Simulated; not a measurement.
**zinc-blende BN: the defect Y on the B site**

Level of theory: PBE, PAW (plane waves to 420 eV). The supercell holds 64 host sites (2×2×2 repeats of a cell of 8 atoms), with a 2×2×2 shifted k-point sampling for the final energies. Site at the start: the B site. Charged cells carry a point-charge image correction with potential alignment at far atoms. Dielectric constants: PBE linear response of the host. Host gap at this level: 4.46 eV. A cell of this size leaves errors of a few tenths of an eV. The semilocal functional narrows the gap, so deep levels can fall outside it. Spin–orbit coupling is left out. Each state is the lowest found from its start.

Formation energies E_f are given with the Fermi level at the valence-band maximum. Chemical conditions: B-rich (Δμ(B) = 0.00 eV, Δμ(Y) = -1.05 eV, bounded by YN (Fm-3m); only phases computed here count, gases as isolated molecules at 0 K); N-rich (Δμ(B) = -2.35 eV, Δμ(Y) = -3.40 eV, bounded by YN (Fm-3m); only phases computed here count, gases as isolated molecules at 0 K). Reference phases: B: alpha boron, Y: hcp Y.

Charges with a result: +1, 0, −1. Others weren't obtained, and one of them could lie lower, also by skipping a charge.

```
charge         moment (μB)  largest move off a lattice site (Å)  image correction with alignment (eV)  E_f, B-rich (eV)  E_f, N-rich (eV)
------  ------------------  -----------------------------------  ------------------------------------  ----------------  ----------------
+1†                    1.0                                 0.47                                  1.02                 –                 –
0       not spin-polarised                                 0.40                                  0.00             11.14             11.14
−1*                    1.0                                 0.42                                     –                 –                 –
```

* At this level the carrier isn't localised at the defect: at charge −1 electrons occupy the conduction band. Such a state is shallow or no state of the defect, and this cell gives it no level.

† Not settled in this cell, so no level is given: charge +1: a large or scattered potential alignment, level within 0.1 eV of a band edge or past it.

Flagged in the runs: a doubtful potential alignment.
